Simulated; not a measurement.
## What holes 2.0×10^21 cm⁻³ does to BAsO4

Base system: BAsO4 (space group I-4, No. 82; a = 4.5107 Å, c = 6.7987 Å).

Modification: 0.138 holes added to each cell, a density of 2.0×10^21 cm⁻³, with a uniform compensating background at fixed cell and a 300 K Fermi–Dirac width.

Method: PBEsol, PAW, 420 eV (scalar-relativistic without spin-orbit coupling). k-mesh 15×15×15 (Γ-centred); smearing 0.0259 eV (Fermi–Dirac).

| quantity | base | changed | shift |
|---|---|---|---|
| gap between the host's bands | 4.59 eV | 4.61 eV | +0.02 eV |
| gap character | indirect, N → Γ | indirect, N → Γ | – |
| Fermi level relative to the doped band's edge (positive inside the band; to 0.05 eV) | – | +0.05 eV | – |

Cost of the whole job for the changed cell (relaxation, final SCF and bands): about 4 core-minutes (a rough figure).

Charged cell with a jellium background: band edges are those of the host's band count, energies are not comparable with the neutral cell, and many-body gap narrowing is missing. Stability against distortions was not tested.
